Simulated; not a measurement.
Density of states of a (110) slab of Cl2 (cut from a parent of space group no. 64; 24 atoms in the cell).

```
Cl
1.0
    8.52844     0.00000     0.00000
    0.00000     7.83281     0.00000
    0.00000     0.00000    25.50020
Cl
24
Direct
  0.39525   0.76651   0.38198
  0.60475   0.83164   0.41325
  0.89525   0.68947   0.34499
  0.10475   0.62435   0.31372
  0.39525   0.26651   0.38198
  0.60475   0.33164   0.41325
  0.89525   0.18947   0.34499
  0.10475   0.12435   0.31372
  0.39525   0.05085   0.51849
  0.60475   0.11597   0.54976
  0.89525   0.97380   0.48151
  0.10475   0.90868   0.45024
  0.39525   0.55085   0.51849
  0.60475   0.61597   0.54976
  0.89525   0.47380   0.48151
  0.10475   0.40868   0.45024
  0.39525   0.33518   0.65501
  0.60475   0.40030   0.68628
  0.89525   0.25813   0.61802
  0.10475   0.19301   0.58675
  0.39525   0.83518   0.65501
  0.60475   0.90030   0.68628
  0.89525   0.75813   0.61802
  0.10475   0.69301   0.58675
```

Level of theory: PBE, PAW files (plane waves).

SCF settings: basis.ecutwfc = 420 eV; kpoints.mp_grid.grid = 3 4 1; hamiltonian.xc = pbe; hamiltonian.pseudopotentials = {kind: paw} (the program's default PAW files); scf.occupations.method = cold; scf.occupations.width = 0.1 eV. Keys of the DOS step: output.dos.nscf_kmesh.grid = 5 6 1; output.dos.method = {smearing: {sigma: 0.1}} eV.

The starting cell comes from a database of computed structures (which also holds hypothetical and non-ambient phases and stackings), without a prior relaxation at this level. The slab is cut from that crystal, and its faces are unrelaxed. Its lattice was rescaled in the plane by a random factor within 2.5 % of one. Spin polarisation is off, though cut faces can carry moments; a gap of a slab can lie between surface states.

Total DOS (both spins), as means of the tabulated values in each energy bin; the zero is the program's Fermi level or highest filled level, and the curve is cut to this window:

(E (eV), states/eV/cell): (-7.80, 0.00); (-7.40, 0.00); (-7.00, 0.03); (-6.60, 11.7); (-6.20, 32.1); (-5.80, 15.5); (-5.40, 0.65); (-5.00, 1.03); (-4.60, 26.9); (-4.20, 35.1); (-3.80, 49.5); (-3.40, 7.40); (-3.00, 0.00); (-2.60, 0.01); (-2.20, 4.73); (-1.80, 46.4); (-1.40, 65.3); (-1.00, 3.62); (-0.60, 0.00); (-0.20, 0.00); (0.20, 0.00); (0.60, 0.00); (1.00, 5.03); (1.40, 34.4); (1.80, 20.3); (2.20, 0.24); (2.60, 0.00); (3.00, 0.00)

The gap on the SCF mesh is 2.20 eV.

Keys are those of the program.
